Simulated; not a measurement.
```yaml
crystal:
  lattice:
    - [19.00000, 0.00000, 0.00000]
    - [0.00000, 19.00000, 0.00000]
    - [0.00000, 0.00000, 4.03726]
  atoms:
    - { symbol: Pt, position: [0.30653, 0.50000, 0.00000] }
    - { symbol: Pt, position: [0.40088, 0.40088, 0.00000] }
    - { symbol: Pt, position: [0.39267, 0.50000, 0.50000] }
    - { symbol: Pt, position: [0.40088, 0.59912, 0.00000] }
    - { symbol: Pt, position: [0.50000, 0.30653, 0.00000] }
    - { symbol: Pt, position: [0.50000, 0.39267, 0.50000] }
    - { symbol: Pt, position: [0.50000, 0.50000, 0.00000] }
    - { symbol: Pt, position: [0.50000, 0.60733, 0.50000] }
    - { symbol: Pt, position: [0.50000, 0.69347, 0.00000] }
    - { symbol: Pt, position: [0.59912, 0.40088, 0.00000] }
    - { symbol: Pt, position: [0.60733, 0.50000, 0.50000] }
    - { symbol: Pt, position: [0.59912, 0.59912, 0.00000] }
    - { symbol: Pt, position: [0.69347, 0.50000, 0.00000] }
```

Computed with PBE (plane waves to 420 eV, PAW). Mesh 1×1×16. No spin polarisation, so a magnetic state wasn't tested. One-dimensional cell, images about 11 Å apart. A model structure. It keeps the symmetry and period of its start, so it need not be a minimum against all distortions. Values not marked SOC lack spin–orbit coupling. Buckling under compression is shut out by symmetry and the short period.

Question: Say what this body is, and give its properties.

Answer: Bare Pt wire along [100], 13 atoms a period. An idealised model, cut from the bulk lattice.
- largest distance between nuclei across the axis = 7.35 Å
- energy over the bulk Pt = +1063 meV/atom
- PBE gap = none (under 0.01 eV)
- crossings of the Fermi level between Γ and the zone edge (49 points) = 3, each for both spins (ideal conductance 3 × 2e²/h)
- work function (PBE) = 4.70 eV
- axial stiffness dF/dε = 54 nN
